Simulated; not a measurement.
The parent structure is CdTe in the rock salt structure (space group Fm-3m, No. 225; a = 6.125 Å).

All numbers come from PBE (PAW, scalar-relativistic without spin-orbit coupling).

For the base:

| Property | Value |
|---|---|
| Volume per atom | 28.73 Å³ |
| Band gap | zero |

One thing is altered: full substitution Te → O; the structure is relaxed again.

Tabulated Pauling electronegativity and covalent radius: Te 2.10, 1.38 Å; O 3.44, 0.66 Å.

Q: Predict the new volume per atom and band gap.

A: The volume per atom shrinks by 15.18 Å³ to 13.55 Å³; the band gap remains zero.

Stability against distortions was not tested. All final runs are without spin polarisation. This is not the structure that CdTe has at room temperature and ambient pressure. A zero or small gap of CdO can be the functional's error rather than a property of the material.
